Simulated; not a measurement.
## Foreign atoms on the W site of W (bcc): r2SCAN energies against size misfit

Each row is the r2SCAN formation energy in eV of one foreign atom X on a W site (X_W), against the perfect crystal and the reservoirs in brackets. Δr is the covalent radius of X less that of W (Cordero and co-workers, 2008), a crude measure of size in ionic or metallic hosts. An elastic picture makes the cost grow as Δr²; charge, bonding and the reservoirs' own cohesion aren't in it, and the scatter shows how much they weigh.

All numbers come from an electronic-structure code, plane waves with PAW, the program's default PAW set, cutoff 500 eV. The structures are at rest with PBE, within the held lattices; other levels are single points on them. Neutral cells; Fermi-Dirac smearing of at most 0.10 eV in the solids, energies taken to zero width. The lattices are those relaxed with PBE, so at other levels the solids can be strained. A dispersion term (D3(BJ), or D4 for r2SCAN) was computed beside these levels and is taken off wherever the name lacks it. No zero-point or thermal terms. Spin-orbit coupling is left out. Values are for these cell sizes. Mesh and cell size may move defect energies by 0.1 eV or more.
- A cell is symmetric and got no random move, so less symmetric positions weren't tried (all rows).
- A relaxation starts from a structure prepared with the learned potential CHGNet (all rows).
- A relaxation runs on a coarser mesh than the energies (all rows).

```json
[
 {"system": "1. Au_W (64 sites; Au (fcc))", "Δr (Å)": "-0.26", "Δr² (Å²)": "0.068", "r2SCAN": "2.08"},
 {"system": "2. In_W (64 sites; In (I4/mmm))", "Δr (Å)": "-0.20", "Δr² (Å²)": "0.040", "r2SCAN": "___"},
 {"system": "3. Ta_W (64 sites; Ta (bcc))", "Δr (Å)": "0.08", "Δr² (Å²)": "0.006", "r2SCAN": "-0.55"},
 {"system": "4. Hf_W (64 sites; Hf (hcp))", "Δr (Å)": "0.13", "Δr² (Å²)": "0.017", "r2SCAN": "-0.24"},
 {"system": "5. Ru_W (64 sites; Ru (hcp))", "Δr (Å)": "-0.16", "Δr² (Å²)": "0.026", "r2SCAN": "0.91"}
]
```

**Question.** What does a linear fit of the r2SCAN energy to Δr² predict for the withheld row, and how well does it hold?

**Answer.** With x = Δr² and y = the r2SCAN energy, the four complete rows give Σx = 0.117, Σy = 2.20, Σx² = 0.005625, Σxy = 0.15772. The slope is b = (nΣxy − ΣxΣy)/(nΣx² − (Σx)²) = 42.388 and the intercept a = (Σy − bΣx)/n = -0.690 eV. The fitted rows themselves scatter about the line by 0.29 eV (root mean square; median size 0.19), most for row 5 (0.50). For row 2, x = 0.040 gives y = -0.690 + (42.388) × (0.040) = 1.01 eV. The run itself gives 1.72 eV, so the line misses by 0.71 eV. Over all rows the energies spread by 1.04 eV about their mean and by 0.41 eV about the line, so about 84 % of their variance goes with the size misfit; so few rows show no cause.
